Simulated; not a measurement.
Input and output of a self-consistent single point for the (100) slab of Sc (cut from a parent of space group no. 194; 4 atoms in the cell) (unnamed code).

Method of the run: PBE, PAW files (plane waves; the unnamed code).

```
CELL_PARAMETERS angstrom
      3.26687     0.00000     0.00000
      0.00000     5.29311     0.00000
      0.00000     0.00000    15.80040
ATOMIC_POSITIONS crystal
  Sc 0.50000 0.25000 0.37974
  Sc 0.00000 0.75000 0.43987
  Sc 0.00000 0.25000 0.56013
  Sc 0.50000 0.75000 0.62026
```

Reference input (self-consistent single point, DFT, PBE, plane waves, PAW files): basis.ecutwfc = 420 eV; kpoints.mp_grid.grid = 10 6 1; hamiltonian.xc = pbe; hamiltonian.pseudopotentials = {kind: paw} (an earlier, softer set of the program's PAW files); scf.occupations.method = cold; scf.occupations.width = 0.2 eV. This run's input differs from it in these lines:

```diff
@@ -24,2 +24,4 @@
     width: 0.2 eV
+  convergence:
+    dr2_threshold: 1.0e-02 eV
 output:
```

The program printed (abridged):

```
SCF iter   1: F=—  HF=-8543.165693 eV  |F-HF|=—  |Δ(HF+E_count)|=         —  Δρ=2.43e-2  dr2=1.46e1  ethr=3.10e-3  ⟨swp⟩=7.5  Hψ=3149  notcnv=0
all-band conjugate gradients solve this SCF's bands
preconditioner: auto → LDOS
SCF iter   2: F=—  HF=-8540.759620 eV  |F-HF|=—  |Δ(HF+E_count)|=    2.41e0  S|Δr|=    0.00e0  Δρ=1.64e-2  dr2=3.24e0  ethr=3.10e-3  ⟨swp⟩=4.6  Hψ=1910  notcnv=0  defer=2
SCF iter   3: F=—  HF=-8540.652739 eV  |F-HF|=—  |Δ(HF+E_count)|=   1.07e-1  S|Δr|=    0.00e0  Δρ=5.49e-3  dr2=5.27e-1  ethr=3.10e-3  ⟨swp⟩=3.2  Hψ=1453  notcnv=0
SCF iter   4: F=—  HF=-8540.594016 eV  |F-HF|=—  |Δ(HF+E_count)|=   5.87e-2  S|Δr|=    0.00e0  Δρ=2.00e-3  dr2=3.25e-2  ethr=1.20e-3  ⟨swp⟩=2.0  Hψ=871  notcnv=0
SCF iter   5: F=-8540.591062 eV  HF=-8540.594211 eV  |F-HF|=3.15e-3  |Δ(HF+E_count)|=   1.96e-4  S|Δr|=    0.00e0  Δρ=7.10e-4  dr2=5.26e-3  ethr=2.27e-5  ⟨swp⟩=11.1  Hψ=4434  notcnv=0
solved again in the potential of the output density, not every published eigenvalue holds within its bar: 648 eigenvalues moved, the lowest at band 0 …
SCF 1 converged in 5 iterations: F = -8540.591062 eV  dr2 = 5.26e-3
Stability not checked (fill_not_monotonic)
Free energy (F): -8540.591062 eV
Internal energy: -8540.611353 eV  (E = F + TS)
E sigma→0 (E₀):  -8540.597826 eV
Entropy (-TS):   0.020291 eV (5.073 meV/atom)
Fermi energy:    1.251971 eV
--- Forces (eV/Å), atoms counted from 1 ---
  atom   1  Sc     0.00000000     0.00000000     0.32405113
  atom   2  Sc     0.00000000     0.00000000     0.65756094
  atom   3  Sc     0.00000000     0.00000000    -0.65756094
  atom   4  Sc     0.00000000     0.00000000    -0.32405113
--- Stress (GPa, compression-positive) ---
       -0.216193       0.000000       0.000000
        0.000000      -2.081358       0.000000
        0.000000       0.000000      -1.460568
  P = ⅓ Tr σ = -1.2527 GPa (-12.527 kbar)
  The stress holds the Pulay correction. Without it, at fixed plane waves, as pw.x and ABINIT print it: P = -1.2547 GPa
```

The run met its loose threshold of 0.01 eV in 5 iterations (the reference run took 10 to reach 1e-7 eV), so its forces and stress still hold an error from incomplete self-consistency. Against the reference run the free energy is nearly the same (within 1 meV/atom) and the largest force goes from 0.690 to 0.658 eV/Å.

The starting cell comes from a database of computed structures (which also holds hypothetical and non-ambient phases and stackings), without a prior relaxation at this level. The slab is cut from that crystal, and its faces are unrelaxed. Its lattice was rescaled in the plane by a random factor within 2.5 % of one.

Keys are those of the unnamed code.
